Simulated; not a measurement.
Structures of equal composition on the (111) surface of fcc Ag: a layer of Re in place of the second plane; a layer of Re in place of the third plane. The slabs share one bottom face, and each structure is named by its start. These are constructed structures in small cells; real faces may alloy, dewet or reconstruct in larger ones, and not all known structures of the face are among them. Slabs of about 12 Å, Fermi-Dirac smearing of 0.1 eV. Bottom of the slabs: a bare face, its two planes held. Relaxed from the named starts with such symmetry as they have, on meshes of like density; energies extrapolated to zero smearing; spin only where a row says so; no spin-orbit coupling, no U. Brackets mark spin-polarised runs, whose order is one that fits the cell.

These are PBE (plane waves to 420 eV, PAW) values and carry that method's errors.

Q: Put the candidates in order of energy per 1x1 cell, lowest first, for PBE.

A: a layer of Re in place of the third plane (0.000 eV), a layer of Re in place of the second plane (0.206 eV)
